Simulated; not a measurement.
# ScSbTe (model structure, started from the ZrSiS type, P4/nmm, No. 129, 6 atoms in the cell)

The numbers are results of r²SCAN (plane waves, PAW), not measurements.

Run with plane-wave cutoff 560 eV, 8×8×4 k mesh (along the axes of the cell as run), Fermi–Dirac smearing 0.01 eV, scalar-relativistic PAW data made under PBE.

Cell (relaxed at this level):

```cif
data_Sb2Sc2Te2
_chemical_formula_sum 'Sc2 Sb2 Te2'
_space_group_name_H-M_alt 'P4/nmm :1'
_space_group_IT_number 129
_space_group_name_Hall 'P 4ab 2ab -1ab'
_cell_length_a 4.16810
_cell_length_b 4.16810
_cell_length_c 8.84533
_cell_angle_alpha 90.000
_cell_angle_beta 90.000
_cell_angle_gamma 90.000
loop_
_space_group_symop_operation_xyz
  'x, y, z'
  '-y+1/2, x+1/2, z'
  '-x, -y, z'
  'y+1/2, -x+1/2, z'
  'x+1/2, -y+1/2, -z'
  '-y, -x, -z'
  '-x+1/2, y+1/2, -z'
  'y, x, -z'
  '-x+1/2, -y+1/2, -z'
  'y, -x, -z'
  'x+1/2, y+1/2, -z'
  '-y, x, -z'
  '-x, y, z'
  'y+1/2, x+1/2, z'
  'x, -y, z'
  '-y+1/2, -x+1/2, z'
loop_
_atom_site_label
_atom_site_type_symbol
_atom_site_symmetry_multiplicity
_atom_site_Wyckoff_symbol
_atom_site_fract_x
_atom_site_fract_y
_atom_site_fract_z
_atom_site_occupancy
Sc1 Sc 2 c 0.50000 0.00000 0.27658 1
Sb1 Sb 2 a 0.00000 0.00000 0.00000 1
Te1 Te 2 c 0.00000 0.50000 0.37803 1
```

| Property | Value |
|---|---|
| direct gap at Γ | 0.91 eV |
| bulk modulus | 68.1 GPa |

Note: the bulk modulus is −V dP/dV from two relaxed cells at ±2 % in volume; the relaxation could raise the start's symmetry but not lower it, so the cell can be a saddle point.

No band gap is given: ZrSiS-type compounds with this electron count are typically nodal-line semimetals, whose band crossings lie between the points of a k mesh like this one, so that the mesh can show a false gap. The direct gap at Γ doesn't make the crystal a semiconductor. Spin–orbit coupling, which can open small gaps at such crossings, is not included.

The computed numbers hold no vibrational or temperature effects.

A model structure was made by putting elements into a prototype or built by hand; it is no filed structure, need not be a known phase, and can be a saddle point held by its symmetry.
